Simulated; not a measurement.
Band offsets of ZnO less GaN at a (10-10) junction, both in the wurtzite type on the lattice of GaN, plain interfaces, from a 3/7 superlattice relaxed at PBE. Every level ran on that geometry; hybrids on coarser meshes.

Levels used, each named beside its values: PBE (plane waves to 420 eV, PAW); r2SCAN (plane waves to 500 eV, PAW); HSE06 (plane waves to 420 eV, PAW); HSE06 with spin-orbit coupling (plane waves to 420 eV, PAW). Geometries and values that name no level are of the first. Values not marked SOC have no spin–orbit coupling; PBE gaps are too small against experiment. Its k-point mesh 7×5×1, Fermi–Dirac width 0.01 eV. HSE06 ran on meshes of its own (6×4×4, 5×3×1, 5×3×3); its edges and gaps are taken over the mesh and over extra points off it, mostly where PBE has its edges.

```csv
level,valence offset (eV),conduction offset (eV),alignment
PBE,-0.38,-1.36,type II
r2SCAN,-0.47,-1.43,type II
"HSE06 edges, PBE line-up",___,___,___
HSE06,___,___,–
HSE06+SOC,___,___,___
```

Complete the blanks.


- HSE06 edges, PBE line-up, valence offset (eV): -0.83
- HSE06 edges, PBE line-up, conduction offset (eV): -1.35
- HSE06 edges, PBE line-up, alignment: type II
- HSE06, valence offset (eV): -0.90
- HSE06, conduction offset (eV): -1.41
- HSE06+SOC, valence offset (eV): -0.90
- HSE06+SOC, conduction offset (eV): -1.41
- HSE06+SOC, alignment: type II

Against the last row, PBE's valence offset differs by +0.52 eV and its conduction offset by +0.05 eV (PBE less that row).
